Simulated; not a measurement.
We consider NbRu (P4/mmm, No. 123; start mp-432), described by PBEsol (plane waves, PAW).

Input file:

Input:
```yaml
crystal:
  lattice:
    - [3.0074394809, 0.0, 0.0]
    - [0.0, 3.0074394809, 0.0]
    - [0.0, 0.0, 3.3535334215]
  atoms:
    - { symbol: Nb, position: [0.0, 0.0, 0.0] }
    - { symbol: Ru, position: [0.5, 0.5, 0.5] }
basis:
  ecutwfc: 520
  ecutrho_ratio: 4
  xc_grid: 2
kpoints:
  mp_grid: { grid: [18, 18, 16] }
hamiltonian:
  xc: pbesol
  dispersion: none
  pseudopotentials: { paw: { folder: ./paw }, kind: paw }
scf:
  occupations: { method: fermi_dirac, width: 0.05 }
output:
  forces: true
  stress: true
  eigenvalues: true
relax:
  f_tol: 0.004
  escape_saddle: false
  max_steps: 80
  cell: { stress_tol: 0.02, fix: [volume] }
```

The run printed, among other lines:

```
Relaxation: its limit of steps is 80 (relax.max_steps)
Crystal: 2 atoms, lattice volume = 30.332 Å³
Basis set: ecut = 520 eV, 821 PW (Γ), exchange–correlation on 48×48×50 points (8 copies of the dense FFT grid, shifted against one another)
Bands: 19, of which v1, the nominal top of the filled ones, is band 15 counted from 1 (14 counted from 0)
Symmetry: 16 space group operations
Space group: P4/mmm (ITA 123), of the structure as read, at distance tolerance 3.1e-5 Å
k-points: 495 of 5184
Initial density: superposition of atomic densities (chi_scale 0.1, normalization cell, long waves kept (reshape's long-wave potential 0.00 eV rms))
Functional: x = pbesol(κ = 0.804, μ = 0.12345679012345678), c = pbesol(β = 0.046)
SCF iter   1: F=—  HF=-10314.543911 eV  |F-HF|=—  |Δ(HF+E_count)|=         —  Δρ=1.77e-1  dr2=1.25e1
SCF iter   2: F=—  HF=-10313.118353 eV  |F-HF|=—  |Δ(HF+E_count)|=    1.43e0  Δρ=1.08e-1  dr2=5.16e0
  ...
SCF 1 converged in 7 iterations: F = -10312.376620 eV  dr2 = 4.58e-8
Crystal: 2 atoms, lattice volume = 30.332 Å³
Initial density: handed on by an earlier stage of this run
SCF 2 converged in 6 iterations: F = -10312.376620 eV  dr2 = 4.58e-14
Crystal: 2 atoms, lattice volume = 30.332 Å³
SCF iter   8: F=-10312.376620 eV  HF=-10312.376620 eV  |F-HF|=3.64e-12  |Δ(HF+E_count)|=  3.64e-12  Δρ=7.72e-9  dr2=1.30e-14
SCF iter   9: F=-10312.376620 eV  HF=-10312.376620 eV  |F-HF|=3.64e-12  |Δ(HF+E_count)|=  3.64e-12  Δρ=2.31e-9  dr2=1.28e-15
SCF 3 converged in 9 iterations: F = -10312.376620 eV  dr2 = 1.28e-15
SCF converged after 9 iterations
Free energy (F): -10312.376620 eV
Internal energy: -10312.357381 eV  (E = F + TS)
E sigma→0 (E₀):  -10312.367000 eV
Fermi energy:    21.582172 eV
--- Forces (eV/Å), atoms counted from 1 ---
  atom   1  Nb    -0.00000000     0.00000000     0.00000000
  atom   2  Ru     0.00000000     0.00000000     0.00000000
--- Stress (GPa, compression-positive) ---
        5.382400       0.000000       0.000000
        0.000000       5.382400       0.000000
        0.000000       0.000000       5.368850
  P = ⅓ Tr σ = 5.3779 GPa (53.779 kbar)
```

The cell is one volume of an energy–volume scan, off the minimum.

The PAW data were made under PBE.

Note: the run has no spin polarisation, so it can have missed a magnetic state. Note: the relaxation could not lower the start's symmetry, so the cell can be a saddle point above a distorted one.

Computing time: very roughly 40 core-seconds.

A start named mp-… is a Materials Project structure, which can be a computed phase never made.

The program is an electronic-structure code.
